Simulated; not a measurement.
Base system: KBr in the rock salt structure (space group Fm-3m, No. 225; a = 6.705 Å). Axes: x, y, z lie along the cube axes.

Computed with PBE, spin-orbit coupling left out.

Strains are applied to the cell and any free atomic positions relax; under biaxial strain the out-of-plane vector relaxes too.

One change was made to it. Results:

The band gap shrinks by 0.125 eV (4.31 eV → 4.19 eV); the shortest interatomic distance drops by 0.0613 bohr, from 6.336 bohr to 6.274 bohr; the electron mass goes from 0.39 mₑ (at Γ) to 0.42 mₑ out of plane, 0.39 mₑ in plane (at Γ).

Task: Which change produced these results?
A. biaxial strain −0.50 %, plane normal [001], relaxed out of plane
B. biaxial strain +3.00 %, plane normal [001], relaxed out of plane
C. biaxial strain +1.00 %, plane normal [001], relaxed out of plane
D. biaxial strain −1.50 %, plane normal [001], relaxed out of plane

Result: B, biaxial strain +3.00 %, plane normal [001], relaxed out of plane. For comparison, the band gap in the other runs: biaxial strain −1.50 %, plane normal [001], relaxed out of plane gives 4.37 eV; biaxial strain +1.00 %, plane normal [001], relaxed out of plane gives 4.27 eV; biaxial strain −0.50 %, plane normal [001], relaxed out of plane gives 4.33 eV.

Effective masses come from finite differences of ±0.01 Å⁻¹. Stability against distortions was not tested.
